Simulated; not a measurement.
By hand: formation energy of Ta2GaC (P6₃/mmc) from the elements

We look at the formation energy of Ta2GaC (P6₃/mmc) from the elements. Reaction: C (graphite) + Ga (Cmce) + 2 Ta (bcc) → Ta2GaC (P6₃/mmc). The sign is products less reactants. The value is per atom of the solid.

Ta2GaC (P6₃/mmc), 8 atoms in the cell; this is a cell from a database of computed structures that this text hasn't matched to a measured one. Conventional cell: a = b = 3.0959 Å, c = 13.5195 Å, α = β = 90.00°, γ = 120.00°.

The program with PAW potentials; structures come from PBE+D3(BJ) relaxations, nuclei static, no net charge. The program runs with its default PAW set. Other levels take these structures. The lattices are those relaxed with PBE+D3(BJ), so at other levels the solids can be strained, which adds to the spread. A dispersion term (D3(BJ), or D4 for r2SCAN) was computed beside these levels and is taken off wherever the name lacks it. The runs are scalar-relativistic, without spin-orbit coupling.

Total energies of the cells in eV, at zero smearing width. They compare only within one column; the weights balance every element.

```json
[
 {"cell": "Ta2GaC (P6₃/mmc)", "atoms": "8", "weight": "+2", "PBE": "-47801.07946", "LDA": "-46635.04929"},
 {"cell": "C (graphite)", "atoms": "4", "weight": "−1", "PBE": "-1003.71719", "LDA": "-971.91362"},
 {"cell": "Ga (Cmce)", "atoms": "4", "weight": "−1", "PBE": "-15132.05586", "LDA": "-14827.88016"},
 {"cell": "Ta (bcc)", "atoms": "1", "weight": "−8", "PBE": "-9932.24105", "LDA": "-9682.59954"}
]
```

PBE: 2 × (-47801.07946) − (-1003.71719) − (-15132.05586) − 8 × (-9932.24105) = -8.457 eV; dividing by 16 atoms gives -0.53 eV/atom.

LDA: 2 × (-46635.04929) − (-971.91362) − (-14827.88016) − 8 × (-9682.59954) = -9.509 eV; dividing by 16 atoms gives -0.59 eV/atom.

What follows from the PBE value: A formula unit of Ta2GaC has 4 atoms, so it forms with -0.5286 × 4 = -2.114 eV, or -204.0 kJ/mol at 96.485 kJ/mol per eV.
